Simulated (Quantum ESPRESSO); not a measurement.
Input and output of a self-consistent single point for Sr2HfO4 (P4_2/ncm, 28 atoms in the cell) (Quantum ESPRESSO).

Method of the run: PBEsol, PseudoDojo fully relativistic norm-conserving (PBESOL) pseudopotentials (plane waves; Quantum ESPRESSO).

```
Sr2HfO4
1.0
    5.79631     0.00000     0.00000
    0.00000     5.79631     0.00000
    0.00000     0.00000    12.61355
Sr Hf O
8 4 16
Direct
  0.26211   0.76211   0.10184
  0.73789   0.76211   0.60184
  0.73789   0.23789   0.10184
  0.26211   0.23789   0.60184
  0.76211   0.73789   0.89816
  0.23789   0.73789   0.39816
  0.23789   0.26211   0.89816
  0.76211   0.26211   0.39816
  0.25000   0.75000   0.75000
  0.75000   0.75000   0.25000
  0.75000   0.25000   0.75000
  0.25000   0.25000   0.25000
  0.29131   0.20869   0.08708
  0.29131   0.79131   0.58708
  0.70869   0.79131   0.08708
  0.70869   0.20869   0.58708
  0.79131   0.29131   0.91292
  0.79131   0.70869   0.41292
  0.20869   0.70869   0.91292
  0.20869   0.29131   0.41292
  0.50000   0.00000   0.77471
  0.50000   0.00000   0.27471
  0.00000   0.50000   0.22529
  0.00000   0.50000   0.72529
  0.50000   0.50000   0.75000
  0.00000   0.00000   0.25000
  0.00000   0.00000   0.75000
  0.50000   0.50000   0.25000
```

Reference input (self-consistent single point, DFT, PBEsol, plane waves, GBRV 1.5 ultrasoft (PBESOL) pseudopotentials): ecutwfc = 40 Ry; ecutrho = 320 Ry; occupations = smearing; smearing = gauss; degauss = 0.00147 Ry; potentials = {Sr: sr_pbesol_v1.uspp.F.UPF, Hf: hf_pbesol_v1.uspp.F.UPF, O: o_pbesol_v1.2.uspp.F.UPF}; K_POINTS = automatic 3 3 1 0 0 0; conv_thr = 1e-09 Ry; mixing_beta = 0.5. This run's input differs from it in these lines:

```diff
@@ -14,4 +14,3 @@
     ntyp = 3,
-    ecutwfc = 40,
-    ecutrho = 320,
+    ecutwfc = 85,
     occupations = 'smearing',
@@ -25,5 +24,5 @@
 ATOMIC_SPECIES
-Sr    87.6200  sr_pbesol_v1.uspp.F.UPF
-Hf   178.4900  hf_pbesol_v1.uspp.F.UPF
-O     15.9990  o_pbesol_v1.2.uspp.F.UPF
+Sr    87.6200  Sr.upf
+Hf   178.4900  Hf.upf
+O     15.9990  O.upf
 ATOMIC_POSITIONS crystal
```

Output, abridged:

```
     G-vector sticks info
     --------------------
     sticks:   dense  smooth     PW     G-vecs:    dense   smooth      PW
     Sum        3249    3249    861               302739   302739   41309

     bravais-lattice index     =            6
     lattice parameter (alat)  =      10.9534  a.u.
     unit-cell volume          =    2859.8098 (a.u.)^3
   [... lines left out ...]

     ./Hf.upf
     Pseudo is Norm-conserving + core correction, Zval = 12.0
     Using radial grid of 1696 points,  8 beta functions with:

     ./O.upf
     Pseudo is Norm-conserving + core correction, Zval =  6.0
     Using radial grid of  936 points,  5 beta functions with:

     atomic species   valence    mass     pseudopotential
     Sr               10.00    87.62000     Sr( 1.00)
     Hf               12.00   178.49000     Hf( 1.00)
     O                 6.00    15.99900     O ( 1.00)

     16 Sym. Ops., with inversion, found (12 have fractional translation)

   Cartesian axes

     site n.     atom                  positions (alat units)
         1        Sr     tau(   1) = (   0.2621100   0.7621100   0.2216175  )
         2        Sr     tau(   2) = (   0.7378900   0.7621100   1.3096848  )
         3        Sr     tau(   3) = (   0.7378900   0.2378900   0.2216175  )
         4        Sr     tau(   4) = (   0.2621100   0.2378900   1.3096848  )
         5        Sr     tau(   5) = (   0.7621100   0.7378900   1.9545169  )
   [... 19 lines left out ...]
        25        O      tau(  25) = (   0.5000000   0.5000000   1.6321009  )
        26        O      tau(  26) = (   0.0000000   0.0000000   0.5440336  )
        27        O      tau(  27) = (   0.0000000   0.0000000   1.6321009  )
        28        O      tau(  28) = (   0.5000000   0.5000000   0.5440336  )

     number of k points=     3  Gaussian smearing, width (Ry)=  0.0015
                       cart. coord. in units 2pi/alat
        k(    1) = (   0.0000000   0.0000000   0.0000000), wk =   0.2222222
        k(    2) = (   0.0000000   0.3333333   0.0000000), wk =   0.8888889
        k(    3) = (   0.3333333   0.3333333   0.0000000), wk =   0.8888889

     Dense  grid:   302739 G-vectors     FFT dimensions: (  72,  72, 144)

     Initial potential from superposition of free atoms

     starting charge     223.9309, renormalised to     224.0000

 %%%%%%%%%%%%%%%%%%%%%%%%%%%%%%%%%%%%%%%%%%%%%%%%%%%%%%%%%%%%%%%%%%%%%%%%%%%%%%
     Error in routine cdiaghg (148):
     S matrix not positive definite
 %%%%%%%%%%%%%%%%%%%%%%%%%%%%%%%%%%%%%%%%%%%%%%%%%%%%%%%%%%%%%%%%%%%%%%%%%%%%%%

     stopping ...
```

The program stopped before any SCF iteration. The potentials are fully relativistic, but the input sets neither `noncolin` nor `lspinorb`, so this was a run without spin–orbit coupling.

The starting cell comes from a database of computed structures (which also holds hypothetical and non-ambient phases and stackings), without a prior relaxation at this level.
